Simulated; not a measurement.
**Effective masses and thermopower of InP under load (space group P6_3mc)**

Input:

```
InP
1.0
    4.11983     0.00000     0.00000
   -2.05991     3.56788     0.00000
    0.00000     0.00000     6.83700
In P
2 2
Cartesian
  0.00000   2.37858   0.00820
  2.05991   1.18929   3.42670
  0.00000   2.37858   2.55568
  2.05991   1.18929   5.97418
```

Level of theory: r2SCAN with spin-orbit coupling, rigid bands (plane waves, PAW). Condition of this run: biaxial stress in the c plane of 1 GPa (compression positive) (the target of the relaxation). Geometry: cell and atoms relaxed with PBEsol, then loaded as said.

The band gap is 1.18 eV and the electron conductivity mass (300 K, dilute) is 0.108 (x), 0.108 (y), 0.084 (z) mₑ. The hole conductivity mass (300 K, dilute) is 0.64 (x), 0.64 (y), 1.08 (z) mₑ and the effective density of states N_c (300 K) is 7.4e17 cm⁻³. The effective density of states N_v (300 K) is 1.4e19 cm⁻³ and the density-of-states mass, electrons is 0.095 mₑ. The density-of-states mass, holes comes out as 0.69 mₑ. The Seebeck coefficient, n-type 1e19 cm⁻³, 300 K is -64 μV/K, the Seebeck coefficient, p-type 1e19 cm⁻³, 300 K is 293 μV/K and the best p-type power factor at 300 K for τ = 10 fs (best axis; densities from 1e16 to 1e21 cm⁻³ tried, whether or not they can be reached) is 7.1 μW/(cm·K²) at 1e20 cm⁻³.

Rigid bands; masses and Seebeck coefficients take one relaxation time τ for all states and one kind of carrier; polarons and phonon drag are left out. Geometry: cell and atoms relaxed with PBEsol.
